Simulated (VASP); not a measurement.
## GaN: transverse stress against strain

GaN (zinc blende, F-43m, 11.776 Å³/atom and stress up to 0.24 GPa in the relaxed cell, cube axes along x, y and z) under a strain ε along a cube axis (axis z), the other axes held. PBE in VASP (plane waves, PAW), 600 eV, 12×12×12 Γ-centred mesh, Gaussian smearing 0.05 eV; ions are relaxed, or left where forces stay under 0.02 eV/Å, within the symmetry of each cell. Stress is positive for a compressed cell.

Here s stands for strain and y for stress xx.

```
strain (%)  stress xx (GPa)
----------  ---------------
-1.50                  1.81
-1.00                  1.10
-0.50                  0.42
0.00                  -0.24
0.50                  -0.87
1.00                  -1.48
1.50                  -2.07
3.00                      ?
```

Taking a straight line for y over the 7 complete rows: Means: s 0, y -0.190. About the means, the sum of products is -9.0450 and the sum of squares of s is 7.0000; the slope is their ratio. Least squares gives y = -0.190 - 1.2921·s. Residuals (row less fit): 0.062, -0.002, -0.036, -0.050, -0.034, 0.002, 0.058; standard error 0.049 (degrees of freedom: 5). The slope gives the elastic constant C12 = 129 ± 2 GPa (± standard error of the fit, which holds the terms cut off).

Question: Predict the withheld y at s = 3.00 from the fit, and compare with the calculation.

Answer: y = -0.190 - 1.2921 × 3.0 = -4.066 GPa. The calculation gives -3.68 GPa, 0.386 GPa above the prediction (7.0 % of the range of y in the table). The row lies outside the fitted rows, so this is an extrapolation. From the scatter of the fitted rows alone, a prediction at this place has a standard error of 0.077 GPa, so the miss is 5.0 times that.

A polynomial of degree 2 through the 12 other runs of the series gives -3.67 there, so most of the miss is curvature that the fit leaves out. GaN is here a metastable form; wurtzite is the usual one. Rows are the converged runs of the series near zero and its far end, less any whose ions stayed unrelaxed beside relaxed ones; series whose fitted rows scatter by over a few per cent of the range, as at a crossing or softening among them, aren't shown in this form. Most that stay on the fit to the last digits aren't either.
